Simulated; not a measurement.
A bare Mg wire along [11-20], 7 atoms a period, relaxed period 3.014 Å, atoms relaxed at each strain.

| strain | energy (meV a period) | axial force (nN) |
|---|---|---|
| -0.015 | +11.4 | -0.85 |
| +0.015 | +8.5 | +0.58 |

Calculation: PBE (plane waves to 420 eV, PAW). Mesh 1×1×20. No spin polarisation. One-dimensional cell, images about 11 Å apart. An idealised model, cut from the bulk lattice. Only distortions within the start's symmetry and period were free. Buckling under compression is shut out by symmetry and the short period. Energies are free energies at a Fermi–Dirac width of 0.05 eV, from the unstrained cell.

Largest distance between nuclei across the axis 6.0 Å.

**Question.** Work out the axial stiffness dF/dε in two ways, and what it means for a modulus.

**Answer.** From the forces: (+0.58 − (-0.85))/0.030 = 47.7 nN. From the energies: (E₊ + E₋)/(ε² c) = 0.0199 eV/(0.015² × 3.014 Å) = 29.34 eV/Å = 47.0 nN. The two agree to within 2 %, which shows that forces and energies are consistent, not that the stiffness is converged: both use the same 20 k-points along the axis, few for a one-dimensional metal at this small smearing, and no denser mesh was tried. A modulus needs an area, which is a convention at this size: a disc as wide as the nuclei (6.0 Å) gives 169 GPa, one 2.5 Å wider 84 GPa.
